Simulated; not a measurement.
```yaml
crystal:
  lattice:
    - [12.12686, 0.00260, -0.00157]
    - [0.00260, 12.13124, -0.00045]
    - [-0.00157, -0.00045, 12.13217]
  atoms:
    - { symbol: In, position: [0.50218, 0.00483, 0.99763] }
    - { symbol: In, position: [0.74752, 0.25236, 0.99567] }
    - { symbol: In, position: [0.74762, 0.00282, 0.25004] }
    - { symbol: In, position: [0.99771, 0.00006, 0.99762] }
    - { symbol: In, position: [0.25232, 0.25688, 0.99981] }
    - { symbol: In, position: [0.49769, 0.49561, 0.99776] }
    - { symbol: In, position: [0.75228, 0.74759, 0.99513] }
    - { symbol: In, position: [0.25235, 0.99969, 0.25241] }
    - { symbol: Al, position: [0.49764, 0.25334, 0.25056] }
    - { symbol: In, position: [0.74974, 0.49744, 0.24735] }
    - { symbol: In, position: [0.49997, 0.00218, 0.50260] }
    - { symbol: In, position: [0.74550, 0.25022, 0.50452] }
    - { symbol: Al, position: [0.74710, 0.00228, 0.75037] }
    - { symbol: Al, position: [0.00248, 0.49927, 0.99703] }
    - { symbol: In, position: [0.24786, 0.74290, 0.00005] }
    - { symbol: In, position: [0.00212, 0.25437, 0.24756] }
    - { symbol: Al, position: [0.24987, 0.49955, 0.25022] }
    - { symbol: In, position: [0.49520, 0.74723, 0.25204] }
    - { symbol: In, position: [0.99999, 0.99764, 0.50237] }
    - { symbol: In, position: [0.25453, 0.25477, 0.50040] }
    - { symbol: In, position: [0.49552, 0.49775, 0.50247] }
    - { symbol: In, position: [0.74989, 0.74973, 0.50502] }
    - { symbol: In, position: [0.25274, 0.00044, 0.74749] }
    - { symbol: Al, position: [0.50176, 0.25279, 0.75052] }
    - { symbol: Al, position: [0.75030, 0.49751, 0.75187] }
    - { symbol: In, position: [0.00478, 0.74516, 0.25008] }
    - { symbol: In, position: [0.00448, 0.50210, 0.50253] }
    - { symbol: Al, position: [0.25017, 0.74493, 0.50014] }
    - { symbol: In, position: [0.99786, 0.25471, 0.75215] }
    - { symbol: Al, position: [0.25050, 0.49987, 0.75026] }
    - { symbol: In, position: [0.50024, 0.74776, 0.74761] }
    - { symbol: In, position: [0.00001, 0.74524, 0.75006] }
    - { symbol: As, position: [0.61790, 0.13617, 0.13101] }
    - { symbol: As, position: [0.88170, 0.38087, 0.11415] }
    - { symbol: As, position: [0.87604, 0.12790, 0.37618] }
    - { symbol: As, position: [0.12625, 0.12504, 0.12269] }
    - { symbol: As, position: [0.37538, 0.37702, 0.13890] }
    - { symbol: As, position: [0.62277, 0.62479, 0.12238] }
    - { symbol: As, position: [0.87556, 0.87335, 0.12605] }
    - { symbol: As, position: [0.38275, 0.13278, 0.37029] }
    - { symbol: As, position: [0.61738, 0.36923, 0.36992] }
    - { symbol: As, position: [0.87441, 0.62418, 0.37662] }
    - { symbol: As, position: [0.62229, 0.12557, 0.63933] }
    - { symbol: As, position: [0.86894, 0.38322, 0.62960] }
    - { symbol: As, position: [0.86754, 0.11976, 0.86831] }
    - { symbol: As, position: [0.12508, 0.60869, 0.12428] }
    - { symbol: As, position: [0.37498, 0.87430, 0.12106] }
    - { symbol: As, position: [0.13209, 0.38209, 0.37005] }
    - { symbol: As, position: [0.36106, 0.62261, 0.37583] }
    - { symbol: As, position: [0.62380, 0.87374, 0.37665] }
    - { symbol: As, position: [0.12509, 0.12901, 0.62437] }
    - { symbol: As, position: [0.37492, 0.37458, 0.64057] }
    - { symbol: As, position: [0.63171, 0.61571, 0.63144] }
    - { symbol: As, position: [0.86813, 0.88121, 0.63441] }
    - { symbol: As, position: [0.38141, 0.13481, 0.86797] }
    - { symbol: As, position: [0.62417, 0.37574, 0.86182] }
    - { symbol: As, position: [0.87619, 0.60966, 0.87440] }
    - { symbol: As, position: [0.13218, 0.86675, 0.38302] }
    - { symbol: As, position: [0.13936, 0.62441, 0.62628] }
    - { symbol: As, position: [0.36930, 0.86671, 0.61612] }
    - { symbol: As, position: [0.12589, 0.38880, 0.87403] }
    - { symbol: As, position: [0.36955, 0.61774, 0.86828] }
    - { symbol: As, position: [0.63040, 0.88064, 0.86785] }
    - { symbol: As, position: [0.12587, 0.87386, 0.87477] }
```

The mixing enthalpy is taken against the end members in the zinc blende type, relaxed in the same cell and mesh.

All values below come from PBE (plane waves to 420 eV, PAW). Spin–orbit coupling is left out; PBE gaps are too small against experiment. Its k-point mesh 2×2×2 shifted by 0.5, 0.5, 0.5, Fermi–Dirac width 0.01 eV.

Q: Give the composition and order of this alloy cell, and its volume, bond lengths, mixing enthalpy and gap.

A: A 64-atom cell of (Al,In)As started in the zinc blende structure, site fractions Al 0.250, In 0.750, short-range order -0.08 among the nearest mixed sites of the first mixed sublattice (0 is random, a negative value favours unlike neighbours), space group P1 at the end.
| Item | Result |
|---|---|
| volume per atom | 27.89 Å³ |
| As–In bonds (within 1.22 times the sum of covalent radii) | 2.669 Å on average, from 2.642 to 2.704 (96) |
| Al–As bonds (within 1.22 times the sum of covalent radii) | 2.506 Å on average, from 2.486 to 2.528 (32) |
| mixing enthalpy per site of the mixed sublattice | 18 meV |
| departure of the mean lattice parameter from Vegard's line | -0.2 % |
| PBE gap over the mesh and listed points off it | closed or nearly so |
